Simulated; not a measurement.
Antifluorite Li2Te was calculated with r²SCAN+rVV10 (plane waves, PAW).

Settings: plane-wave cutoff 560 eV, 10×10×10 k mesh, Fermi–Dirac smearing 0.01 eV, scalar-relativistic PAW data made under PBE.

Results at a series of volumes:

```json
[
 {"V (Å³/atom)": "21.324", "E − E_lowest (meV/atom)": "7.84", "P (GPa)": "1.938"},
 {"V (Å³/atom)": "21.778", "E − E_lowest (meV/atom)": "3.37", "P (GPa)": "1.228"},
 {"V (Å³/atom)": "22.232", "E − E_lowest (meV/atom)": "0.82", "P (GPa)": "0.586"},
 {"V (Å³/atom)": "22.685", "E − E_lowest (meV/atom)": "0.00", "P (GPa)": "0.003"},
 {"V (Å³/atom)": "23.139", "E − E_lowest (meV/atom)": "0.75", "P (GPa)": "-0.524"},
 {"V (Å³/atom)": "23.593", "E − E_lowest (meV/atom)": "2.92", "P (GPa)": "-1.003"},
 {"V (Å³/atom)": "24.046", "E − E_lowest (meV/atom)": "6.39", "P (GPa)": "-1.436"}
]
```

Q: Estimate the bulk modulus and its pressure derivative from these points.

A: V0 = 22.688 Å³/atom, B0 = 27.7 GPa, B′ = 3.9 (fit to the energies at full precision).

Measured, for comparison: equilibrium volume per atom 23.06 Å³/atom (temperature not stated, no zero-point or thermal correction; as tabulated in Syrotyuk et al. (2015), arXiv:1510.06546). Computed (rounded) less measured: equilibrium volume per atom -1.6 %. A static lattice is as a rule a little smaller and stiffer than an uncorrected measurement, which narrows the difference in the equilibrium volume per atom and would widen misses of the other sign.

Spin–orbit coupling is not included.

The computed numbers hold no vibrational or temperature effects.

The result took around 70 core-seconds (rough).

The program is a first-principles code.
